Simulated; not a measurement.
# Cd, element substitutions

The reference is Cd in the hcp (Mg type) structure (space group P6_3/mmc, No. 194; a = 2.9458 Å, c = 5.6030 Å).

Each row replaces one element on all its sites; cell and atoms are relaxed.

Method: PBEsol (PAW; 420 eV plane waves; without spin-orbit coupling).

Candidates:
(a) Cd → In
(b) Cd → Mg
(c) Cd → Be

For the base:

- Volume per atom = 21.05 Å³

Task: Order them by volume per atom, lowest first.

Result: (c) Cd → Be (7.84 Å³), (b) Cd → Mg (22.53 Å³), (a) Cd → In (25.69 Å³)

A substituted structure can be a hypothetical phase: it was relaxed in the symmetry of its start and not tested for stability.
